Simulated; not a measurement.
Base system: CsPbBr3 in the cubic perovskite structure (space group Pm-3m, No. 221; a = 5.938 Å).

The other end (x = 1) is CsGeBr3 in the cubic perovskite structure (space group Pm-3m, No. 221; a model cell, its experimental status unchecked): 34.08 Å³/atom, gap 0.71 eV; this end may not be an ambient phase.

All numbers come from r2SCAN (PAW; 500 eV plane waves; no spin-orbit coupling).

For the base:

The band gap is 2.03 eV and the volume per atom is 41.87 Å³.

Modification: Ge replaces 50.0 % of the Pb, ordered in a cell of 10 atoms (starting symmetry P4/mmm) and fully relaxed.

Tabulated Pauling electronegativity and covalent radius: Pb 2.33, 1.46 Å; Ge 2.01, 1.20 Å.

Starting cell:

```
CELL_PARAMETERS angstrom
     -5.74755     0.00000     0.00000
      0.00000    -5.74755    -5.74755
      0.00000    -5.74755     5.74755
ATOMIC_POSITIONS crystal
  Cs 0.00000 0.00000 0.00000
  Cs 0.00000 0.50000 0.50000
  Ge 0.50000 0.50000 0.00000
  Pb 0.50000 0.00000 0.50000
  Br 0.00000 0.50000 0.00000
  Br 0.00000 0.00000 0.50000
  Br 0.50000 0.75000 0.75000
  Br 0.50000 0.25000 0.25000
  Br 0.50000 0.75000 0.25000
  Br 0.50000 0.25000 0.75000
```

**Question.** What happens to the band gap, gap character and volume per atom?

**Answer.** The band gap drops by 0.82 eV (2.03 eV → 1.21 eV); the gap character (in this cell's own zone, which can be folded) is direct at Z; the volume per atom falls by 3.962 Å³, from 41.87 Å³ to 37.90 Å³.

Each cell is one ordered arrangement of few atoms, which overstates ordering effects compared with a random alloy. With Pb present, leaving out spin-orbit coupling can change the band edges. Whether these cells are dynamically stable was not tested. Many cubic perovskites are stable only at high temperature; tilts and polar distortions were not tested. This is not the structure that CsPbBr3 has at room temperature and ambient pressure. k-point labels follow each cell's own Brillouin zone.
